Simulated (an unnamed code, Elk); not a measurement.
An unnamed-code input for a self-consistent single point of MgSe (F-43m, 2 atoms in the cell) (DFT, LDA (PW92), plane waves, PAW files made with PBE):

Unnamed-code input:
```yaml
# MgSe
crystal:
  lattice:
    - [0.00000000, 2.96893000, 2.96893000]
    - [2.96893000, 0.00000000, 2.96893000]
    - [2.96893000, 2.96893000, 0.00000000]
  atoms:
    - { symbol: Mg, position_ang: [0.00000000, 0.00000000, 0.00000000] }
    - { symbol: Se, position_ang: [1.48446500, 1.48446500, 1.48446500] }
kpoints:
  mp_grid: { grid: [7, 7, 7] }
hamiltonian:
  xc: lda
  pseudopotentials: { paw: { folder: ./paw }, kind: paw }
scf:
  occupations: { method: fermi_dirac, width: 0.02 }
output:
  forces: true
  eigenvalues: true
  stress: true
```

**Question.** Give the Elk input for the same structure, mesh, smearing and functional.

**Answer.** This is the input that was run; spellings and numerical settings could be chosen otherwise.

```
tasks
  0

xctype
  3

rgkmax
  8.0

gmaxvr
  16.0

nxlo
  2

lorbcnd
  .true.

lmaxi
  3

stype
  3

swidth
  0.000734986

scale
  1.889726125

avec
    0.0000000000    2.9689300000    2.9689300000
    2.9689300000    0.0000000000    2.9689300000
    2.9689300000    2.9689300000    0.0000000000

atoms
  2   : nspecies
  'Mg.in'   : spfname
  1   : natoms; atposl, bfcmt below
  0.0000000000  0.0000000000  0.0000000000    0.0 0.0 0.0
  'Se.in'   : spfname
  1   : natoms; atposl, bfcmt below
  0.2500000000  0.2500000000  0.2500000000    0.0 0.0 0.0

ngridk
  7 7 7
```

Basis, cutoffs, solver keys and any potentials are the target program's own. This input uses DFT, LDA (PW92), all-electron FP-LAPW, Elk's shipped species files, APW+lo basis with extra local orbitals. LDA parametrisations can differ slightly between programs. Both were run: gap on the mesh 2.402 eV in the unnamed code and 2.405 in Elk.

On Elk: the starting cell comes from a database of computed structures (which also holds hypothetical and non-ambient phases and stackings), without a prior relaxation at this level. Values depend on the basis (sphere radii, cutoffs, local orbitals), which need not be converged.

On the unnamed code: the starting cell comes from a database of computed structures (which also holds hypothetical and non-ambient phases and stackings), without a prior relaxation at this level.
